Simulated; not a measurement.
# TlGaTe2: pressure series

Start from TlGaTe2 (space group I4/mcm, No. 140).

```
CELL_PARAMETERS angstrom
     -4.17495     4.17495     3.38358
      4.17495    -4.17495     3.38358
      4.17495     4.17495    -3.38358
ATOMIC_POSITIONS crystal
  Tl 0.25000 0.25000 0.00000
  Tl 0.75000 0.75000 0.00000
  Ga 0.75000 0.25000 0.50000
  Ga 0.25000 0.75000 0.50000
  Te 0.67323 0.17323 0.84647
  Te 0.32677 0.82677 0.15353
  Te 0.17323 0.32677 0.50000
  Te 0.82677 0.67323 0.50000
```

Cell and atoms are relaxed at each pressure.

All numbers come from PBEsol, PAW, 420 eV (no spin-orbit coupling), earlier PAW set.

Computed cases, in order: 0 GPa (base); pressure 0.9 GPa; pressure 2.1 GPa; pressure 4.5 GPa; pressure 9 GPa; pressure 15 GPa; pressure 22.5 GPa; pressure 30 GPa.

### Question
Between which two neighbouring cases does the band gap open or close?

### Answer
Between pressure 0.9 GPa (0.10 eV) and pressure 2.1 GPa (zero). The whole series: 0 GPa (base): 0.24 eV; pressure 0.9 GPa: 0.10 eV; pressure 2.1 GPa: zero; pressure 4.5 GPa: zero; pressure 9 GPa: zero; pressure 15 GPa: zero; pressure 22.5 GPa: zero; pressure 30 GPa: zero.

A case with no gap was solved on a k-mesh chosen for an insulator, which is coarse for it. Spin-orbit coupling, missing from the scalar runs, can matter with Te and Tl. Load acts through the strain it causes; cell and atoms are relaxed under it. Whether these cells are dynamically stable was not tested. No other phases were tried under pressure. The final runs are not spin-polarised. A zero or small gap of TlGaTe2 can be the functional's error rather than a property of the material.
